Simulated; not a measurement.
Phonon-limited resistivity of Mg$_{2}$Pd (I4/mmm) against temperature in μΩ·cm, PBEsol, DFPT electron-phonon coupling, linearised Boltzmann equation run with an electronic-structure code, harmonic crystal at a fixed cell. x, y and z are the axes of this cell:
```yaml
crystal:
  lattice:
    - [-1.61636, 1.61636, 5.03556]
    - [1.61636, -1.61636, 5.03556]
    - [1.61636, 1.61636, -5.03556]
  atoms:
    - { symbol: Mg, position: [0.64653, 0.64653, 0.00000] }
    - { symbol: Mg, position: [0.35347, 0.35347, 0.00000] }
    - { symbol: Pd, position: [0.00000, 0.00000, 0.00000] }
```

| T | ρ (x, y) | ρ (z) |
|---|---|---|
| 50 K | 0.42 | 0.49 |
| 77 K | 0.90 | (withheld) |
| 100 K | 1.34 | (withheld) |
| 150 K | 2.3 | 2.7 |
| 200 K | 3.3 | 3.8 |
| 250 K | 4.3 | 4.9 |
| 273 K | 4.7 | 5.4 |
| 300 K | 5.2 | 6.0 |
| 350 K | 6.1 | 7.1 |
| 400 K | 7.0 | 8.2 |
| 500 K | 8.9 | 10.3 |
| 600 K | 10.7 | 12.5 |

Question: Some entries are withheld; supply them.

Answer: 
- 77 K, ρ (z): 1.02
- 100 K, ρ (z): 1.52

A metal at this level (no band gap). Only scattering by harmonic phonons is included (no impurities, grain boundaries, electron-electron scattering or thermal expansion). Spin-orbit coupling is left out. The run warned that the eigensolver left some states short of its tolerance. Halving the electron mesh (24x24x24) moves the resistivity by up to 8 %. Smearing 0.20 eV; phonons on a 6x6x6 q mesh, which this run doesn't test and which matters most at low temperature.

Computed structure with no diffraction record at hand here (it may be known, metastable or hypothetical): Mg2Pd (I4/mmm).
